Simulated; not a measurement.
# A computed series for Zr: response to strain

The parent structure is Zr in the hcp (Mg type) structure (space group P6_3/mmc, No. 194; a = 3.230 Å, c = 5.179 Å; relaxed with 0.1 eV smearing). Axes: x lies along a and z along c of the hexagonal cell.

Strains are applied to the cell and any free atomic positions relax.

Level of theory: PBE, no SOC.

Candidates:
(a) uniaxial strain ε_zz = −2.50 %
(b) uniaxial strain ε_zz = +0.50 %
(c) uniaxial strain ε_zz = −1.50 %

Notes on the quantities. energy relative to the base: free energy F.

Question: Order them by energy relative to the base, lowest first.

Answer: (b) uniaxial strain ε_zz = +0.50 % (+0.3 meV/atom), (c) uniaxial strain ε_zz = −1.50 % (+2.8 meV/atom), (a) uniaxial strain ε_zz = −2.50 % (+7.8 meV/atom)

Whether these cells are dynamically stable was not tested. The final runs are not spin-polarised.
